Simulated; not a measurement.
Band offset of AlAs/GaAs (110) on AlAs by the potential line-up, from a (110) superlattice of 7 layers of AlAs and 7 of GaAs (both in the zinc blende type), in-plane lattice that of AlAs; the cell holds Al7As14Ga7. Offsets are the edge of GaAs less that of AlAs.

Levels used, each named beside its values: PBE (plane waves to 420 eV, PAW); HSE06 (plane waves to 420 eV, PAW). Geometries and values that name no level are of the first. No spin–orbit coupling; PBE gaps are too small against experiment. Its k-point mesh 8×6×1, Fermi–Dirac width 0.01 eV. HSE06 ran on meshes of its own (5×4×5); its edges and gaps are taken over the mesh and over extra points off it, mostly where PBE has its edges.

| quantity (eV) | AlAs | GaAs |
|---|---|---|
| valence edge over the bulk's mean potential (HSE06) | 0.611 | 1.235 |
| conduction edge over the same (HSE06) | 2.743 | 2.261 |

In the superlattice the mean electrostatic potential energy in GaAs lies -0.116 eV against that in AlAs (PBE).

Task: Work out the offsets and the type of alignment.

Result: Valence: 1.235 − (0.611) + (-0.116) = +0.51 eV. Conduction: 2.261 − (2.743) + (-0.116) = -0.60 eV. The junction is type I (straddling).
